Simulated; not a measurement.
Structure of amorphous Hf₁₈O₃₆Cu (periodic cell):

```
CELL_PARAMETERS angstrom
      8.58591     0.16660    -0.08283
      0.16660     9.27545     0.17168
     -0.08283     0.17168     8.92324
ATOMIC_POSITIONS crystal
  Hf 0.68423 0.54420 0.15292
  Hf 0.56436 0.87619 0.15263
  Hf 0.33016 0.64654 0.38446
  Hf 0.31147 0.33044 0.13938
  Hf 0.62978 0.42462 0.52494
  Hf 0.75721 0.91594 0.82091
  Hf 0.82308 0.18097 0.28880
  Hf 0.61971 0.24915 0.92900
  Hf 0.93218 0.79231 0.14073
  Hf 0.89117 0.52967 0.85374
  Hf 0.21343 0.16137 0.53446
  Hf 0.59280 0.99739 0.50459
  Hf 0.01462 0.45595 0.44909
  Hf 0.19947 0.99033 0.24300
  Hf 0.36772 0.97313 0.82101
  Hf 0.05947 0.83047 0.62797
  Hf 0.32821 0.43324 0.77065
  Hf 0.00241 0.16402 0.91468
  O  0.18503 0.36815 0.60251
  O  0.30566 0.50957 0.98064
  O  0.70112 0.76897 0.00054
  O  0.82993 0.23164 0.06951
  O  0.58181 0.02461 0.95827
  O  0.42339 0.10136 0.62803
  O  0.55161 0.87374 0.71010
  O  0.14445 0.07684 0.74825
  O  0.83719 0.48291 0.61401
  O  0.54719 0.35079 0.72445
  O  0.37005 0.24406 0.91191
  O  0.15971 0.95937 0.47236
  O  0.10310 0.65517 0.50893
  O  0.74744 0.73432 0.26896
  O  0.68877 0.47243 0.93197
  O  0.24045 0.80434 0.76810
  O  0.32664 0.16173 0.32976
  O  0.20724 0.46723 0.29861
  O  0.00979 0.23485 0.42149
  O  0.92728 0.58214 0.07399
  O  0.81670 0.93962 0.58883
  O  0.65796 0.02491 0.28016
  O  0.66370 0.21508 0.47029
  O  0.52858 0.53054 0.33643
  O  0.91033 0.73136 0.77415
  O  0.96014 0.99276 0.25023
  O  0.54654 0.32832 0.13931
  O  0.79340 0.14528 0.80051
  O  0.15449 0.76448 0.22911
  O  0.43756 0.85326 0.36414
  O  0.15104 0.17102 0.09968
  O  0.33769 0.91703 0.05761
  O  0.05480 0.37376 0.85851
  O  0.81157 0.42457 0.32065
  O  0.95605 0.94086 0.96440
  O  0.41573 0.56117 0.59016
  Cu 0.33381 0.69564 0.04988
```

Methods: PBE, scalar-relativistic without spin-orbit coupling; r2SCAN, scalar-relativistic without spin-orbit coupling; HSE06, scalar-relativistic without spin-orbit coupling. Neutral PBE cell, which sets geometry, pressure and energy: sampling: a 2×2×2 Γ-centred mesh; Fermi-Dirac width 0.02 eV; collinear spin, started from a total moment of 1 μB. In the spin-polarised cell the level spacing at the Fermi energy can part levels of unlike spin. Exact exchange is cut at the faces of this 9 Å cell, which leaves hybrid gaps a finite-size error.

Preparation: random packing, a CHGNet melt and quench, and a DFT relaxation. O atoms were pushed apart under 1.9 Å during the dynamics, to hinder bonds among them. The hot cell started wider than the set density and was brought back towards it in steps. It is the lowest in DFT energy of 2 quenches. It is a model cell: composition and starting density were chosen by hand, and all elements were melted together. No dispersion term was used. Its density started from a set value of 9.01 and ended at 9.01 g/cm³. The simulated quench (nominally 450 K/ps over its main leg) is rapid and tends to freeze in more defects than a deposited or slowly cooled glass has. One small periodic cell is one sample of the glass; other quenches scatter about these values. The volume was held where the preparation left it and the shape relaxed.

Question: Give the pressure, the energy against reference phases and the spacing of the highest filled and lowest empty levels.

Answer: 
```json
{
  "Pressure on a 2×2×2 Γ-centred mesh": "0.41 GPa",
  "Largest force and stress component on that mesh (the relaxation ran on the zone centre alone)": "0.11 eV/Å and 0.5 GPa",
  "Energy relative to monoclinic HfO2 + fcc Cu (lowest mix at this level among the phases computed, not always the ambient ones)": "0.236 eV/atom",
  "Level spacing at the Fermi energy on a 2×2×2 Γ-centred mesh (PBE)": "0.54 eV",
  "Level spacing at the Fermi energy at the zone centre (PBE)": "0.58 eV",
  "Level spacing at the Fermi energy at the zone centre (r2SCAN)": "0.94 eV",
  "Level spacing at the Fermi energy at the zone centre (HSE06)": "1.68 eV",
  "net_moment": "1.00 μB"
}
```

Question: At PBE and the zone centre, how localised are the states just below and above the Fermi level (participation number: the atoms over which a state spreads)?

Answer: The highest filled state is spread over 7.2 atoms' worth, largest on Cu55, with weights by element (charge in smoothed Voronoi cells) O 0.35, Hf 0.35, Cu 0.30. The lowest empty state is spread over 7.7 atoms' worth, largest on Cu55, with weights by element (charge in smoothed Voronoi cells) Hf 0.36, O 0.34, Cu 0.30.

Bonds are counted up to Hf-Hf 3.34 Å, Hf-O 2.78 Å, Hf-Cu 3.12 Å, O-O 1.58 Å, O-Cu 2.38 Å, Cu-Cu 2.90 Å. Two cations that share two anions don't count as bonded, nor two that share one unless they lie closer than Hf-Hf 3.25 Å, Hf-Cu 3.04 Å, Cu-Cu 2.82 Å.

Added carriers, by PBE, scalar-relativistic without spin-orbit coupling on the zone centre alone. Charged cells keep the cell fixed and stand in a uniform background, with no image correction, at a width of 0.01 eV; where the count is odd the moment is locked at 1 μB, unless the neutral cell bore moments. Each starts from the undistorted neutral geometry alone. PBE's self-interaction favours spread-out carriers, so it can miss traps that a hybrid finds.

Question: What happens at PBE when the cell takes an extra electron and the atoms relax?

Answer: Relaxation lowers the charged cell by 0.99 eV. The largest moves are Cu55 0.63 Å, O50 0.22 Å, O20 0.19 Å, O49 0.11 Å. Bonds broken: O47-Cu55, O50-Cu55. Made neutral again at that geometry, the cell lies +0.84 eV from the neutral start.

Question: What happens at PBE when the cell takes a hole and the atoms relax?

Answer: Relaxation lowers the charged cell by 0.72 eV. The largest moves are Cu55 0.32 Å, O42 0.21 Å, O21 0.20 Å, Hf1 0.11 Å. No bond crosses its cut-off with a change of over 0.15 Å (metal-metal contacts aside). Made neutral again at that geometry, the cell lies +0.61 eV from the neutral start.
